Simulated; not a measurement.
A periodic model of amorphous Si39N60 on 4H silicon carbide (0001): Atoms 1 to 96 are the crystal's; the lateral cell is the crystal's, and c was relaxed.

```yaml
crystal:
  lattice:
    - [9.28226, 0.00000, 0.00000]
    - [0.00000, 10.71824, 0.00000]
    - [0.00000, 0.00000, 21.56409]
  atoms:
    - { symbol: C, position: [0.01673, 0.12506, 0.98416] }
    - { symbol: C, position: [0.13675, 0.40003, 0.01134] }
    - { symbol: C, position: [0.98476, 0.65177, 0.01167] }
    - { symbol: C, position: [0.16539, 0.90001, 0.02027] }
    - { symbol: C, position: [0.32047, 0.15652, 0.00728] }
    - { symbol: C, position: [0.46985, 0.40007, 0.01261] }
    - { symbol: C, position: [0.32681, 0.65493, 0.00540] }
    - { symbol: C, position: [0.49943, 0.90721, 0.01722] }
    - { symbol: C, position: [0.65058, 0.16221, 0.01480] }
    - { symbol: C, position: [0.80927, 0.41314, 0.02068] }
    - { symbol: C, position: [0.66718, 0.65862, 0.00677] }
    - { symbol: C, position: [0.83598, 0.91220, 0.01155] }
    - { symbol: C, position: [0.99554, 0.99469, 0.13063] }
    - { symbol: C, position: [0.15592, 0.24090, 0.12776] }
    - { symbol: C, position: [0.98931, 0.49278, 0.13084] }
    - { symbol: C, position: [0.15967, 0.74032, 0.12701] }
    - { symbol: C, position: [0.32870, 0.99479, 0.12728] }
    - { symbol: C, position: [0.48939, 0.24186, 0.13103] }
    - { symbol: C, position: [0.31939, 0.49360, 0.12860] }
    - { symbol: C, position: [0.49404, 0.74125, 0.12653] }
    - { symbol: C, position: [0.66143, 0.99342, 0.12839] }
    - { symbol: C, position: [0.82666, 0.24105, 0.13137] }
    - { symbol: C, position: [0.65066, 0.49327, 0.12795] }
    - { symbol: C, position: [0.82642, 0.74436, 0.13043] }
    - { symbol: C, position: [0.16612, 0.07969, 0.24706] }
    - { symbol: C, position: [0.99727, 0.32759, 0.24648] }
    - { symbol: C, position: [0.16016, 0.58023, 0.24755] }
    - { symbol: C, position: [0.99725, 0.82825, 0.24641] }
    - { symbol: C, position: [0.49714, 0.07969, 0.24804] }
    - { symbol: C, position: [0.32885, 0.33061, 0.24744] }
    - { symbol: C, position: [0.49259, 0.57952, 0.24753] }
    - { symbol: C, position: [0.32698, 0.82916, 0.24514] }
    - { symbol: C, position: [0.83196, 0.07635, 0.24637] }
    - { symbol: C, position: [0.66253, 0.32879, 0.24769] }
    - { symbol: C, position: [0.82405, 0.57705, 0.24543] }
    - { symbol: C, position: [0.65878, 0.82911, 0.24527] }
    - { symbol: C, position: [0.00696, 0.99734, 0.36345] }
    - { symbol: C, position: [0.16960, 0.24963, 0.36540] }
    - { symbol: C, position: [0.99330, 0.49689, 0.36059] }
    - { symbol: C, position: [0.16202, 0.74820, 0.36905] }
    - { symbol: C, position: [0.33473, 0.99667, 0.36487] }
    - { symbol: C, position: [0.50180, 0.25211, 0.36783] }
    - { symbol: C, position: [0.32810, 0.50160, 0.36575] }
    - { symbol: C, position: [0.49342, 0.75104, 0.36441] }
    - { symbol: C, position: [0.67089, 0.99764, 0.36251] }
    - { symbol: C, position: [0.83673, 0.24269, 0.36111] }
    - { symbol: C, position: [0.66247, 0.49732, 0.36816] }
    - { symbol: C, position: [0.82801, 0.74822, 0.35726] }
    - { symbol: Si, position: [0.00270, 0.97972, 0.04507] }
    - { symbol: Si, position: [0.15996, 0.23570, 0.03947] }
    - { symbol: Si, position: [0.97681, 0.48805, 0.04332] }
    - { symbol: Si, position: [0.15394, 0.73367, 0.03748] }
    - { symbol: Si, position: [0.33028, 0.98853, 0.03601] }
    - { symbol: Si, position: [0.48518, 0.23742, 0.04415] }
    - { symbol: Si, position: [0.30863, 0.48551, 0.04035] }
    - { symbol: Si, position: [0.49369, 0.74015, 0.03659] }
    - { symbol: Si, position: [0.66411, 0.99506, 0.03863] }
    - { symbol: Si, position: [0.79986, 0.25576, 0.04641] }
    - { symbol: Si, position: [0.64138, 0.48843, 0.03783] }
    - { symbol: Si, position: [0.82840, 0.74492, 0.04366] }
    - { symbol: Si, position: [0.16366, 0.07672, 0.15906] }
    - { symbol: Si, position: [0.99260, 0.32653, 0.15904] }
    - { symbol: Si, position: [0.15606, 0.57695, 0.15936] }
    - { symbol: Si, position: [0.99591, 0.82544, 0.15865] }
    - { symbol: Si, position: [0.49474, 0.07589, 0.15929] }
    - { symbol: Si, position: [0.32370, 0.32736, 0.15881] }
    - { symbol: Si, position: [0.48824, 0.57696, 0.15838] }
    - { symbol: Si, position: [0.32674, 0.82658, 0.15572] }
    - { symbol: Si, position: [0.82717, 0.07491, 0.15921] }
    - { symbol: Si, position: [0.65634, 0.32792, 0.15950] }
    - { symbol: Si, position: [0.82047, 0.57523, 0.15765] }
    - { symbol: Si, position: [0.65788, 0.82752, 0.15747] }
    - { symbol: Si, position: [0.00066, 0.99532, 0.27599] }
    - { symbol: Si, position: [0.16452, 0.24644, 0.27715] }
    - { symbol: Si, position: [0.99270, 0.49526, 0.27411] }
    - { symbol: Si, position: [0.16282, 0.74644, 0.27760] }
    - { symbol: Si, position: [0.33128, 0.99476, 0.27678] }
    - { symbol: Si, position: [0.49623, 0.24769, 0.27813] }
    - { symbol: Si, position: [0.32673, 0.49785, 0.27721] }
    - { symbol: Si, position: [0.49213, 0.74739, 0.27564] }
    - { symbol: Si, position: [0.66482, 0.99525, 0.27556] }
    - { symbol: Si, position: [0.83149, 0.24289, 0.27479] }
    - { symbol: Si, position: [0.65935, 0.49546, 0.27769] }
    - { symbol: Si, position: [0.82649, 0.74514, 0.27196] }
    - { symbol: Si, position: [0.00497, 0.16330, 0.39434] }
    - { symbol: Si, position: [0.15995, 0.41813, 0.39200] }
    - { symbol: Si, position: [0.98693, 0.66334, 0.38928] }
    - { symbol: Si, position: [0.16941, 0.91506, 0.39869] }
    - { symbol: Si, position: [0.33786, 0.16445, 0.39384] }
    - { symbol: Si, position: [0.49167, 0.42183, 0.39987] }
    - { symbol: Si, position: [0.33007, 0.66869, 0.39738] }
    - { symbol: Si, position: [0.50505, 0.91917, 0.39405] }
    - { symbol: Si, position: [0.67396, 0.16486, 0.39267] }
    - { symbol: Si, position: [0.83246, 0.40574, 0.39090] }
    - { symbol: Si, position: [0.66386, 0.66883, 0.38970] }
    - { symbol: Si, position: [0.84167, 0.91236, 0.38845] }
    - { symbol: Si, position: [0.88479, 0.93841, 0.92603] }
    - { symbol: Si, position: [0.68366, 0.84673, 0.49739] }
    - { symbol: Si, position: [0.17193, 0.14541, 0.88086] }
    - { symbol: Si, position: [0.28877, 0.51132, 0.51073] }
    - { symbol: Si, position: [0.01130, 0.76378, 0.82669] }
    - { symbol: Si, position: [0.39514, 0.89975, 0.66764] }
    - { symbol: Si, position: [0.81693, 0.16986, 0.65638] }
    - { symbol: Si, position: [0.52595, 0.09525, 0.50261] }
    - { symbol: Si, position: [0.97314, 0.49696, 0.49432] }
    - { symbol: Si, position: [0.04350, 0.38442, 0.71040] }
    - { symbol: Si, position: [0.64909, 0.01583, 0.83036] }
    - { symbol: Si, position: [0.74022, 0.39612, 0.72608] }
    - { symbol: Si, position: [0.90915, 0.93446, 0.72562] }
    - { symbol: Si, position: [0.32361, 0.43239, 0.64845] }
    - { symbol: Si, position: [0.12202, 0.40563, 0.92390] }
    - { symbol: Si, position: [0.57555, 0.62052, 0.66357] }
    - { symbol: Si, position: [0.93148, 0.77814, 0.51938] }
    - { symbol: Si, position: [0.89191, 0.63985, 0.71139] }
    - { symbol: Si, position: [0.93034, 0.36421, 0.84449] }
    - { symbol: Si, position: [0.05408, 0.12378, 0.63015] }
    - { symbol: Si, position: [0.34528, 0.73619, 0.78755] }
    - { symbol: Si, position: [0.62733, 0.28227, 0.83117] }
    - { symbol: Si, position: [0.74685, 0.87050, 0.64017] }
    - { symbol: Si, position: [0.24377, 0.81548, 0.53913] }
    - { symbol: Si, position: [0.84124, 0.23230, 0.51379] }
    - { symbol: Si, position: [0.07682, 0.59800, 0.60747] }
    - { symbol: Si, position: [0.17785, 0.09264, 0.50370] }
    - { symbol: Si, position: [0.29874, 0.59732, 0.87587] }
    - { symbol: Si, position: [0.90093, 0.63482, 0.93204] }
    - { symbol: Si, position: [0.41172, 0.33839, 0.93411] }
    - { symbol: Si, position: [0.38459, 0.15593, 0.76241] }
    - { symbol: Si, position: [0.36633, 0.14586, 0.61794] }
    - { symbol: Si, position: [0.17514, 0.97137, 0.75272] }
    - { symbol: Si, position: [0.58672, 0.27352, 0.60745] }
    - { symbol: Si, position: [0.75581, 0.49139, 0.59196] }
    - { symbol: Si, position: [0.52788, 0.61027, 0.51032] }
    - { symbol: Si, position: [0.44490, 0.46119, 0.76331] }
    - { symbol: Si, position: [0.70201, 0.77206, 0.78542] }
    - { symbol: Si, position: [0.72465, 0.19214, 0.93093] }
    - { symbol: N, position: [0.68371, 0.16668, 0.47325] }
    - { symbol: N, position: [0.87179, 0.79007, 0.68394] }
    - { symbol: N, position: [0.71000, 0.34906, 0.56384] }
    - { symbol: N, position: [0.34978, 0.14670, 0.47432] }
    - { symbol: N, position: [0.56688, 0.28619, 0.90480] }
    - { symbol: N, position: [0.86181, 0.67560, 0.79038] }
    - { symbol: N, position: [0.97658, 0.49937, 0.89481] }
    - { symbol: N, position: [0.92794, 0.78812, 0.89785] }
    - { symbol: N, position: [0.08362, 0.28759, 0.87095] }
    - { symbol: N, position: [0.08303, 0.74440, 0.56819] }
    - { symbol: N, position: [0.23812, 0.51609, 0.58975] }
    - { symbol: N, position: [0.17891, 0.92541, 0.48236] }
    - { symbol: N, position: [0.95346, 0.64885, 0.46769] }
    - { symbol: N, position: [0.18728, 0.70419, 0.83413] }
    - { symbol: N, position: [0.79842, 0.26105, 0.85948] }
    - { symbol: N, position: [0.14818, 0.44896, 0.47250] }
    - { symbol: N, position: [0.34098, 0.67708, 0.94254] }
    - { symbol: N, position: [0.30361, 0.84877, 0.73415] }
    - { symbol: N, position: [0.03072, 0.89924, 0.78748] }
    - { symbol: N, position: [0.20042, 0.12396, 0.58240] }
    - { symbol: N, position: [0.74923, 0.92364, 0.78332] }
    - { symbol: N, position: [0.34273, 0.32248, 0.75426] }
    - { symbol: N, position: [0.53397, 0.12038, 0.58123] }
    - { symbol: N, position: [0.22846, 0.37266, 0.71333] }
    - { symbol: N, position: [0.53647, 0.93722, 0.47650] }
    - { symbol: N, position: [0.24099, 0.08851, 0.80654] }
    - { symbol: N, position: [0.86571, 0.38013, 0.46828] }
    - { symbol: N, position: [0.44359, 0.52312, 0.68857] }
    - { symbol: N, position: [0.68474, 0.27049, 0.67982] }
    - { symbol: N, position: [0.78619, 0.01451, 0.67319] }
    - { symbol: N, position: [0.74848, 0.53459, 0.67767] }
    - { symbol: N, position: [0.40371, 0.58669, 0.80829] }
    - { symbol: N, position: [0.04778, 0.05155, 0.92872] }
    - { symbol: N, position: [0.61442, 0.41003, 0.78381] }
    - { symbol: N, position: [0.74014, 0.03463, 0.89996] }
    - { symbol: N, position: [0.51060, 0.80847, 0.82824] }
    - { symbol: N, position: [0.60006, 0.59049, 0.58414] }
    - { symbol: N, position: [0.01850, 0.16058, 0.47435] }
    - { symbol: N, position: [0.33718, 0.67627, 0.49280] }
    - { symbol: N, position: [0.37611, 0.06970, 0.69022] }
    - { symbol: N, position: [0.34412, 0.87445, 0.59531] }
    - { symbol: N, position: [0.29838, 0.20044, 0.94041] }
    - { symbol: N, position: [0.49513, 0.91688, 0.84650] }
    - { symbol: N, position: [0.29509, 0.44491, 0.89958] }
    - { symbol: N, position: [0.06495, 0.01001, 0.68978] }
    - { symbol: N, position: [0.89634, 0.19322, 0.98263] }
    - { symbol: N, position: [0.85091, 0.88757, 0.46705] }
    - { symbol: N, position: [0.77076, 0.81767, 0.56666] }
    - { symbol: N, position: [0.04191, 0.55734, 0.68505] }
    - { symbol: N, position: [0.89167, 0.15057, 0.58221] }
    - { symbol: N, position: [0.46145, 0.46789, 0.48056] }
    - { symbol: N, position: [0.56899, 0.81628, 0.66842] }
    - { symbol: N, position: [0.40769, 0.30560, 0.61897] }
    - { symbol: N, position: [0.98873, 0.24617, 0.67751] }
    - { symbol: N, position: [0.90728, 0.39925, 0.76556] }
    - { symbol: N, position: [0.93196, 0.52190, 0.57143] }
    - { symbol: N, position: [0.64759, 0.69428, 0.46928] }
    - { symbol: N, position: [0.58420, 0.73033, 0.72391] }
    - { symbol: N, position: [0.55606, 0.14515, 0.79857] }
    - { symbol: N, position: [0.70967, 0.63154, 0.94565] }
```

Calculation: PBE, scalar-relativistic without spin-orbit coupling (plane waves to 420 eV, PAW).

The film was packed at random, melted and quenched on the CHGNet potential while the crystal's atoms were held, annealed with the faces free, and all was then relaxed with DFT. N atoms were pushed apart under 1.9 Å during the dynamics, to hinder bonds among them. The hot cell started wider than the set density and was brought back towards it in steps. It is the lowest in DFT energy of 8 quenches. It is a model cell: composition and starting density were chosen by hand. No dispersion term was used.

Bonds are counted up to C-C 1.78 Å, C-Si 2.19 Å, C-N 1.76 Å, Si-Si 2.60 Å, Si-N 2.20 Å, N-N 1.70 Å. Two cations that share two anions don't count as bonded, nor two that share one unless they lie closer than C-C 1.63 Å, C-Si 2.00 Å, Si-Si 2.38 Å.

Which bonds join crystal and film, and how many per nm² of interface (two interfaces a cell)?

Si-N: 13 (6.5 per nm²), C-N: 5 (2.5 per nm²), C-Si: 5 (2.5 per nm²).

Give the coordination and bond lengths of the film's atoms.


```
Property                                               Result
-----------------------  ------------------------------------
Mean coordination of Si            4.10 (35 with 4, 4 with 5)
Mean coordination of N   2.98 (4 with 2, 53 with 3, 3 with 4)
Mean Si-N bond                       1.784 Å (spread 0.078 Å)
Mean N-N bond             1.411 Å (spread 0.125 Å, 3 counted)
Bond angle at Si                    mean 108.9°, spread 15.2°
Bond angle at N                     mean 116.7°, spread 16.0°
```
